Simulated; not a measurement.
Take MgSe in the rock salt structure (space group Fm-3m, No. 225; a = 5.391 Å) as the base. Axes: x, y, z lie along the cube axes.

Method: LDA, PAW, 420 eV (spin-orbit coupling left out).

The change: an isotropic linear strain of +1.50 %, atoms relaxed at fixed cell.

Question: Predict the stress tensor and what it implies for the stiffness.

Answer: Stress of the strained cell less that of the base (GPa, compression positive):
```
  -2.81    0.00    0.00
   0.00   -2.81    0.00
   0.00    0.00   -2.81
```

Then B = −ΔP/(ΔV/V₀) with ΔV/V₀ = 0.0457 gives secant stiffness values (nonlinear terms included at this strain): B ≈ 62 GPa.

As a check, the harmonic strain energy −½ V₀ Δσ:ε is 7.7 meV/atom; the computed energy rise is 8.2 meV/atom.

Whether these cells are dynamically stable was not tested.
